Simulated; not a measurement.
## A computed series for AlN: point defects

The reference is a 24-atom supercell of AlN in the wurtzite structure (space group P6_3mc, No. 186; a = 3.130 Å, c = 5.017 Å) at its relaxed geometry.

One neutral defect a cell, atoms relaxed at fixed cell.

All numbers come from PBE, PAW, 420 eV (no spin-orbit coupling), earlier PAW set.

```tsv
change	pressure	largest displacement of a host atom from its site in the perfect cell	gap of the supercell	total moment of the cell
perfect supercell	0.0 GPa	–	4.04 eV	–
Ga on a Al site, symmetric start	1.7 GPa	0.06 Å	3.85 eV	0.0 μB
Al vacancy	3.1 GPa	0.22 Å	0.06 eV	3.0 μB
N interstitial (started 1.84 Å from the nearest host atom)	[?]	[?]	[?]	3.0 μB
Sb on a N site	19.1 GPa	0.75 Å	1.29 eV	0.0 μB
H interstitial (started 1.84 Å from the nearest host atom)	1.7 GPa	0.04 Å	0.20 eV	1.0 μB
```

### Question
Complete the table.

### Answer

- N interstitial (started 1.84 Å from the nearest host atom), pressure: 6.7 GPa
- N interstitial (started 1.84 Å from the nearest host atom), largest displacement of a host atom from its site in the perfect cell: 0.11 Å
- N interstitial (started 1.84 Å from the nearest host atom), gap of the supercell: 0.21 eV

Other magnetic orders, which the real material may have, were not ruled out. The cell is small, so the values are those of an ordered compound at a high defect concentration; dilute-limit values will differ. Defects with a symmetric start kept the site's symmetry and may sit on a saddle; the others started slightly shaken. Spin-orbit coupling, missing from the scalar runs, can matter with Sb. Seeded moments were not kept for Ga on a Al site and Sb on a N site. Where the two band edges lie in opposite spin channels, the gap is a spin-flip gap.
